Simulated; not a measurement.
We consider cubic perovskite SrVO3, described by r²SCAN (plane waves, PAW).

Settings: plane-wave cutoff 600 eV, 18×18×18 k mesh, Fermi–Dirac smearing of width 0.042 eV (set automatically, below the default 0.1 eV), no spin polarisation, scalar-relativistic PAW data made under PBE.

Computed at the level's own relaxed cell.

Hill averages of the elastic tensor: K = 201.9 GPa, G = 120.0 GPa. Volume 11.219 Å³/atom, mean atomic mass 37.312 u.

Work out the density, the sound velocities of a polycrystal and the elastic Debye temperature, and Pugh's ratio at this level.

ρ = 1.66054 × 37.312/11.219 = 5.523 g/cm³. v_l = √[(K + 4G/3)/ρ] = 8.095 km/s and v_t = √(G/ρ) = 4.661 km/s. The mean follows from 3/v_m³ = 1/v_l³ + 2/v_t³: v_m = 5.176 km/s. Θ_D = (ħ/k_B) v_m (6π²/V)^(1/3) = 76.38 K Å s/km × 5.176 × 1.7411 Å⁻¹ = 688 K, counting all atoms of the cell. K/G = 1.68, to be set beside Pugh's rough bound of 1.75 between brittle and ductile metals.

Note: the relaxation could not lower the start's symmetry, so the cell can be a saddle point above a distorted one.

The program is a quantum-chemistry and plane-wave code.
